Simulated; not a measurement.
# Ca: response to strain

The reference is Ca in the fcc (Cu type) structure (space group Fm-3m, No. 225; relaxed with 0.1 eV smearing).

```xyz
1
Lattice="0.0000 2.7279 2.7279 2.7279 0.0000 2.7279 2.7279 2.7279 0.0000" Properties=species:S:1:pos:R:3 pbc="T T T"
Ca     0.0000     0.0000     0.0000
```

Strains are applied to the cell and any free atomic positions relax.

All numbers come from PBEsol (PAW, spin-orbit coupling left out).

Notes on the quantities. energy relative to the base: free energy F.

| variant | shortest interatomic distance | pressure | energy relative to the base |
|---|---|---|---|
| base | 3.858 Å | 0.0 GPa | 0 meV/atom |
| isotropic strain −3.00 % | 3.742 Å | 1.9 GPa | +20 meV/atom |
| isotropic strain −2.50 % | 3.761 Å | 1.6 GPa | +14 meV/atom |
| isotropic strain −2.00 % | 3.781 Å | 1.2 GPa | +8.7 meV/atom |
| isotropic strain −1.50 % | 3.800 Å | 0.9 GPa | +4.9 meV/atom |
| isotropic strain −0.50 % | 3.839 Å | 0.3 GPa | +0.6 meV/atom |
| isotropic strain +0.50 % | 3.877 Å | -0.3 GPa | +0.5 meV/atom |
| isotropic strain +1.50 % | 3.916 Å | -0.7 GPa | +4.4 meV/atom |
| isotropic strain +2.00 % | 3.935 Å | -1.0 GPa | +7.8 meV/atom |
| isotropic strain +3.00 % | 3.974 Å | -1.4 GPa | +17 meV/atom |

No phonon test of stability was made.
